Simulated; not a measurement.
Start of a relaxation of hcp Y (0 0 1) on wurtzite GaN (0 0 1) (film strained to the substrate, started from cuts of the bulks and a machine-learned relaxation; slabs Ga24N24 and Y12, which can lie off the formulas), prepared with a machine-learned potential:

```xyz
60
Lattice="6.4370 0.0000 0.0123 3.2185 5.5746 0.0013 -1.6922 2.0673 26.6058" Properties=species:S:1:pos:R:3 pbc="T T T"
Ga     3.2477     1.8447     1.6550
Ga     6.4497     1.7533     1.6259
Ga     4.9476     4.6765     1.6933
Ga     8.0846     4.5573     1.6682
Ga     1.6322     0.9023     4.2792
Ga     4.8484     0.8929     4.2645
Ga     3.2344     3.6735     4.2793
Ga     6.4641     3.6700     4.2846
N      3.2319     1.8236     3.6150
N      6.4756     1.8286     3.5862
N      4.8567     4.6075     3.6093
N      8.0624     4.5949     3.6189
N      1.7101     0.8044     0.7146
N      4.8595     0.8874     1.0612
N      3.1594     3.6333     0.8315
N      6.4395     3.8025     0.5964
Ga     3.2329     1.8245     6.8852
Ga     6.4491     1.8267     6.8930
Ga     4.8403     4.6139     6.8892
Ga     8.0575     4.6163     6.8926
Ga     1.6109     0.8984     9.4946
Ga     4.8407     0.9059     9.4810
Ga     3.2223     3.6872     9.4763
Ga     6.4356     3.6897     9.4987
N      3.2235     1.8253     8.8415
N      6.4495     1.8339     8.8472
N      4.8332     4.6182     8.8432
N      8.0489     4.6179     8.8485
N      1.6222     0.8966     6.2226
N      4.8449     0.8979     6.2181
N      3.2322     3.6841     6.2258
N      6.4506     3.6829     6.2294
Ga     3.2372     1.8161    12.0546
Ga     0.0259     1.8524    12.1466
Ga     4.8000     4.6128    12.1432
Ga     1.6020     4.6372    12.0463
Ga     5.0702     6.3387    14.9902
Ga     8.4164     6.4508    14.9432
Ga     2.7293     3.3236    14.7713
Ga     6.3838     4.0976    15.0032
N      3.2887     1.7269    13.9849
N      0.1300     1.9362    14.1711
N      4.6515     4.5673    14.1855
N      1.5789     4.6763    13.9668
N      1.6082     0.8920    11.4494
N      4.8657     0.9223    11.4268
N      3.2135     3.6870    11.4266
N      6.4200     3.7004    11.4558
Y      3.9532     4.3050    16.9571
Y      0.6256     2.3451    17.0082
Y      7.0470     6.1223    17.3183
Y      2.8384     6.0838    19.9790
Y      5.9141     4.1760    19.9726
Y      2.7110     2.4819    19.9582
Y      3.7981     4.2180    22.8802
Y      0.5340     2.4260    22.7686
Y      6.9887     6.1357    22.7306
Y      2.7804     6.0748    25.6488
Y      6.1009     4.5557    25.7565
Y      2.2860     2.3251    25.7300
```

Level of theory: PBE (plane waves to 420 eV, PAW). Scalar-relativistic, without spin–orbit coupling; the runs are not spin-polarised. Its k-point mesh 5×5×1, Fermi–Dirac width 0.05 eV.

Held fixed: cell quantities a, b, gamma; free forces relaxed under 0.04 eV/Å.

**Question.** What does it relax into, and how much energy is released?

**Answer.** The energy falls by 2.740 eV, and the end has space group P1.

```xyz
60
Lattice="6.4370 0.0000 0.0056 3.2186 5.5740 -0.0741 -1.7205 1.7236 27.0142" Properties=species:S:1:pos:R:3 pbc="T T T"
Ga     3.1670     1.5954     1.6964
Ga     6.3532     1.5937     1.7039
Ga     4.7699     4.3934     1.7487
Ga     7.9870     4.4037     1.6631
Ga     1.5443     0.7231     4.3563
Ga     4.7621     0.7103     4.3440
Ga     3.1429     3.4908     4.3197
Ga     6.3841     3.4924     4.3222
N      3.1497     1.6317     3.6631
N      6.3756     1.6327     3.6686
N      4.7638     4.4176     3.6658
N      7.9835     4.4129     3.6300
N      1.5401     0.6576     0.9385
N      4.7621     0.6626     1.0677
N      3.1639     3.4495     0.8997
N      6.3713     3.4541     0.9069
Ga     3.1520     1.6751     6.9702
Ga     6.3708     1.6771     6.9686
Ga     4.7583     4.4620     6.9261
Ga     7.9776     4.4669     6.9353
Ga     1.5387     0.7742     9.6055
Ga     4.7679     0.7940     9.6044
Ga     3.1411     3.5711     9.5687
Ga     6.3597     3.5742     9.5701
N      3.1481     1.7018     8.9261
N      6.3757     1.7078     8.9223
N      4.7516     4.4860     8.8804
N      7.9721     4.4964     8.8911
N      1.5432     0.7388     6.3086
N      4.7614     0.7395     6.3052
N      3.1482     3.5236     6.2727
N      6.3716     3.5257     6.2742
Ga     3.1492     1.7325    12.1986
Ga    -0.0321     1.7685    12.2320
Ga     4.7279     4.5126    12.2090
Ga     1.5122     4.5674    12.1589
Ga     4.8274     6.3467    14.8880
Ga     8.0767     6.5390    14.8129
Ga     2.9597     3.5795    14.7939
Ga     6.3616     3.7081    14.9448
N      3.1587     1.7342    14.1419
N      0.0420     1.8262    14.1959
N      4.6744     4.4915    14.1970
N      1.4778     4.6479    14.1032
N      1.5407     0.7848    11.5640
N      4.7841     0.8383    11.5560
N      3.1207     3.5948    11.5267
N      6.3492     3.6085    11.5277
Y      4.2783     4.1335    17.3268
Y      0.8203     2.2023    17.5091
Y      7.2113     5.7982    17.5628
Y      3.0057     5.9416    20.3199
Y      6.1827     4.0990    20.3760
Y      2.9974     2.2715    20.4040
Y      4.1168     4.1775    23.1662
Y      0.8020     2.3008    23.1611
Y      7.3033     5.9388    23.1125
Y      2.9915     6.0473    25.9694
Y      6.2243     4.2023    26.2512
Y      3.0020     2.3278    25.8471
```
